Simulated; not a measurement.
Starting structure for As on a Al site (surface) in a 2x2 cell of the 1x1 (10-10) surface of wurtzite AlN (cut with top plane Al + N).

Host crystal: wurtzite AlN, with a band gap (PBE, scalar-relativistic without spin-orbit coupling).

```
CELL_PARAMETERS angstrom
      6.26051     0.00000     0.00000
      0.00000    10.03632     0.00000
      0.00000     0.00000    28.50000
ATOMIC_POSITIONS crystal
  Al 0.25000 0.51120 0.35083
  Al 0.25000 0.01120 0.35083
  Al 0.75000 0.51120 0.35083
  Al 0.75000 0.01120 0.35083
  N  0.25000 0.18657 0.34316
  N  0.25000 0.68657 0.34316
  N  0.75000 0.18657 0.34316
  N  0.75000 0.68657 0.34316
  Al 0.00000 0.24494 0.37024
  Al 0.00000 0.74494 0.37024
  Al 0.50000 0.24494 0.37024
  Al 0.50000 0.74494 0.37024
  N  0.00000 0.43572 0.37292
  N  0.00000 0.93572 0.37292
  N  0.50000 0.43572 0.37292
  N  0.50000 0.93572 0.37292
  Al 0.00000 0.49925 0.43815
  Al 0.00000 0.99925 0.43815
  Al 0.50000 0.49925 0.43815
  Al 0.50000 0.99925 0.43815
  N  0.00000 0.18878 0.43675
  N  0.00000 0.68878 0.43675
  N  0.50000 0.18878 0.43675
  N  0.50000 0.68878 0.43675
  Al 0.25000 0.24720 0.46754
  Al 0.25000 0.74720 0.46754
  Al 0.75000 0.24720 0.46754
  Al 0.75000 0.74720 0.46754
  N  0.25000 0.43834 0.46832
  N  0.25000 0.93834 0.46832
  N  0.75000 0.43834 0.46832
  N  0.75000 0.93834 0.46832
  Al 0.25000 0.49720 0.53246
  Al 0.25000 0.99720 0.53246
  Al 0.75000 0.49720 0.53246
  Al 0.75000 0.99720 0.53246
  N  0.25000 0.18834 0.53168
  N  0.25000 0.68834 0.53168
  N  0.75000 0.18834 0.53168
  N  0.75000 0.68834 0.53168
  Al 0.00000 0.24925 0.56185
  Al 0.00000 0.74925 0.56185
  Al 0.50000 0.24925 0.56185
  Al 0.50000 0.74925 0.56185
  N  0.00000 0.43878 0.56325
  N  0.00000 0.93878 0.56325
  N  0.50000 0.43878 0.56325
  N  0.50000 0.93878 0.56325
  Al 0.00000 0.49494 0.62976
  Al 0.00000 0.99494 0.62976
  Al 0.50000 0.49494 0.62976
  Al 0.50000 0.99494 0.62976
  N  0.00000 0.18572 0.62708
  N  0.00000 0.68572 0.62708
  N  0.50000 0.18572 0.62708
  N  0.50000 0.68572 0.62708
  As 0.25000 0.26120 0.64917
  Al 0.25000 0.76120 0.64917
  Al 0.75000 0.26120 0.64917
  Al 0.75000 0.76120 0.64917
  N  0.25000 0.43657 0.65684
  N  0.25000 0.93657 0.65684
  N  0.75000 0.43657 0.65684
  N  0.75000 0.93657 0.65684
```

Method: PBE (plane waves to 420 eV, PAW).

Set-up: 64 atoms, 8.9 Å thick at the start (thin: gaps and levels are the slab's own); mesh 3x2x1; 0.01 eV smearing; dipole correction on; 16 atoms held, the rest relaxed; held to the start's symmetry, so lower structures may exist; no spin, no spin-orbit, no U. Held atoms (counted from 1): 1, 2, 3, 4, 5, 6, 7, 8, 9, 10, 11, 12, 13, 14, 15, 16.

**Question.** Which atoms move most when this structure relaxes, how far, and what energy is gained?

**Answer.** the energy falls by 2.35 eV. Moves over a fifth of the largest (Å, atoms counted from 1):

```json
[
 {"atom": "As57", "Δx": "0.00", "Δy": "-0.08", "Δz": "0.52"},
 {"atom": "N61", "Δx": "0.00", "Δy": "-0.07", "Δz": "-0.09"}
]
```

Path of the relaxation:

```tsv
step	E − E_final (eV)
1	2.353
2	0.797
3	0.128
4	0.057
5	0.001
6	0.000
```
